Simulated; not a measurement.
Consider the energy change on adding Sn to slab B from Sn (white tin). Reaction: cell B + Sn (white tin) → cell A. The sign is products less reactants.

Cell A: a slab of Ta (bcc, Im-3m) cut along (110), 37 atoms, oblique cell of 9.96 × 8.63 Å (70.2 Å²), symmetry Cmm2 within 0.02 Å, 9.1 Å thick under 16 Å of vacuum, in-plane vectors held at the crystal's; planes from bottom to top: Ta9 × 4 | Sn; added, foreign or displaced atoms, above the top plane: Sn bound to 2 Ta at 2.86 Å; against B it holds Sn more, on a cell with nine atoms a plane; spin state with PBE: run without spin, k-point mesh 5×5×1.
```xyz
37
Lattice="9.9613 0.0000 0.0000 4.9807 7.0437 0.0000 0.0000 0.0000 25.3008" Properties=species:S:1:pos:R:3 pbc="T T T"
Ta     9.9502     2.3640     8.1038
Ta     3.3315     2.3625     8.1038
Ta     6.6409     2.3633     8.1118
Ta    11.6222     4.7056     8.1050
Ta     4.9874     4.7161     8.1093
Ta     8.2931     4.7170     8.1089
Ta     8.2944     0.0103     8.1092
Ta     1.6595     0.0210     8.1050
Ta     4.9886     0.0095     8.1088
Ta     0.0012     0.0147    10.3449
Ta     3.3190     0.0148    10.3443
Ta     6.6411     0.0147    10.3479
Ta     1.6602     2.3630    10.3244
Ta     4.9834     2.3629    10.3463
Ta     8.2984     2.3634    10.3463
Ta     3.3191     4.7116    10.3450
Ta     6.6407     4.7117    10.3481
Ta     9.9628     4.7116    10.3443
Ta     9.9721     2.3636    12.6783
Ta     3.3096     2.3641    12.6783
Ta     6.6409     2.3640    12.7194
Ta    11.6213     4.7221    12.6926
Ta     4.9813     4.7222    12.7063
Ta     8.3009     4.7213    12.7067
Ta     8.3004     0.0055    12.7064
Ta     1.6605     0.0056    12.6928
Ta     4.9809     0.0064    12.7068
Ta     0.0204     0.0083    14.9466
Ta     3.2984     0.0075    14.9450
Ta     6.6412     0.0446    14.9763
Ta     1.6602     2.3638    14.9228
Ta     4.9166     2.3639    14.9330
Ta     8.3651     2.3632    14.9330
Ta     3.3000     4.7197    14.9462
Ta     6.6405     4.6843    14.9765
Ta     9.9834     4.7205    14.9447
Sn     6.6409     2.3710    17.2186
```

Cell B: a slab of Ta (bcc, Im-3m) cut along (110), 36 atoms, oblique cell of 9.96 × 8.63 Å (70.2 Å²), symmetry Cmme within 0.02 Å, 6.8 Å thick under 16 Å of vacuum, in-plane vectors held at the crystal's; planes from bottom to top: Ta9 × 4; all atoms within 0.5 Å of the crystal's sites, so no reconstruction; spin state with PBE: run without spin, k-point mesh 5×5×1.
```
Ta
1.0
    9.96130     0.00000     0.00000
    4.98065     7.04370     0.00000
    0.00000     0.00000    23.04370
Ta
36
Direct
  0.83333   0.33333   0.35196
  0.16667   0.33333   0.35196
  0.50000   0.33333   0.35196
  0.83333   0.66667   0.35196
  0.16667   0.66667   0.35196
  0.50000   0.66667   0.35196
  0.83333   0.00000   0.35196
  0.16667   0.00000   0.35196
  0.50000   0.00000   0.35196
  0.00000   0.00000   0.44897
  0.33333   0.00000   0.44897
  0.66667   0.00000   0.44897
  0.00000   0.33333   0.44897
  0.33333   0.33333   0.44897
  0.66667   0.33333   0.44897
  0.00000   0.66667   0.44897
  0.33333   0.66667   0.44897
  0.66667   0.66667   0.44897
  0.83333   0.33333   0.55103
  0.16667   0.33333   0.55103
  0.50000   0.33333   0.55103
  0.83333   0.66667   0.55103
  0.16667   0.66667   0.55103
  0.50000   0.66667   0.55103
  0.83333   0.00000   0.55103
  0.16667   0.00000   0.55103
  0.50000   0.00000   0.55103
  0.00000   0.00000   0.64804
  0.33333   0.00000   0.64804
  0.66667   0.00000   0.64804
  0.00000   0.33333   0.64804
  0.33333   0.33333   0.64804
  0.66667   0.33333   0.64804
  0.00000   0.66667   0.64804
  0.33333   0.66667   0.64804
  0.66667   0.66667   0.64804
```

Reference: Sn (white tin, I4₁/amd), 2 atoms in the cell, k-point mesh 22×22×22 on the run's own vectors. Conventional cell: a = b = 5.9457 Å, c = 3.2168 Å, α = β = γ = 90.00°.

Plane-wave PAW calculations with the program, its PAW set soft_1, cutoff 420 eV, 500 eV for r2SCAN. The structures are at rest with PBE, within the held lattices; other levels are single points on them. Neutral cells; Fermi-Dirac smearing of at most 0.10 eV in the solids, energies taken to zero width. The lattices are those relaxed with PBE, so at other levels the solids can be strained, which adds to the spread. Larger cells are relaxed from a start prepared with the learned potential CHGNet, on a coarser mesh till forces fall under 0.03 eV/Å, which some starts already meet. A dispersion term (D3(BJ), or D4 for r2SCAN) was computed beside these levels and is taken off wherever the name lacks it. Space groups of crystals are read within 0.01 Å. No zero-point or thermal terms. Cells are local rest points, mostly with their start's symmetry. Spin-orbit coupling is left out. Values are for these cell sizes. Cell A has symmetry Cmm2 within 0.02 Å and got no random move, so less symmetric positions, which may lie lower, weren't tried.

Task: Estimate the value that PBE returns for this input.

Result: -0.84 eV, for cell B + Sn (white tin) → cell A.

Task: List the value at the remaining levels and say how far they part.

Result: 
| Method | value (eV) | less PBE |
|---|---|---|
| r2SCAN | -0.96 | -0.12 |

The levels shown span 0.12 eV, from r2SCAN (-0.96) to PBE (-0.84).
